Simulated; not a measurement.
Cost and result by functional for the adsorption energy of F on the unreconstructed (001) (indexed on the two-atom tetragonal cell) surface of TiAl (top plane Al), one in a 2x2 cell, started at the site 'bridge Al-Al (span 2.8 Å)', in the program (plane waves, PAW). Single points on the PBE structure, on one kind of machine; costs are rough ratios of the slab run's core time (references not counted) to the cheapest single point. r2SCAN's cost holds its higher cutoff (500 against 420 eV). The yardstick is r2SCAN, the highest level run here, not a measurement. Adsorption energies are against half an F2 molecule. No spin polarisation.

```csv
functional,relative cost,adsorption energy (eV),less r2SCAN (eV)
RPBE,1,-4.26,0.45
r2SCAN,2,-4.71,0.00
PBE (the relaxed run's value),–,-4.42,0.28
```

Both RPBE and PBE bind F more weakly than r2SCAN, RPBE by 0.45 eV and PBE by 0.28 eV. Closeness to the yardstick is no proof of accuracy.

The program is a code for electronic structure.
